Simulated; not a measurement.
Consider BeTe in the zinc blende structure (space group F-43m, No. 216; a = 5.664 Å). Axes: x, y, z lie along the cube axes.

Calculations: PBE (plane waves to 420 eV, PAW, scalar-relativistic without spin-orbit coupling).

Modification: the cell is stretched by 2.83 % along z with no lateral relaxation, atoms relaxed at fixed cell.

Problem. Predict the stress tensor and what it implies for the stiffness.

Solution. Stress of the strained cell less that of the base (GPa, compression positive):
```
  -0.92    0.00    0.00
   0.00   -0.92    0.00
   0.00    0.00   -2.64
```

Then −Δσ_ii/ε with ε = 0.0283 gives secant stiffness values (nonlinear terms included at this strain): C33 ≈ 93 GPa, C13 ≈ 33 GPa and C23 ≈ 33 GPa.

As a check, the harmonic strain energy −½ V₀ Δσ:ε is 5.3 meV/atom; the computed energy rise is 5.3 meV/atom.

Whether these cells are dynamically stable was not tested.

The program is a first-principles code.
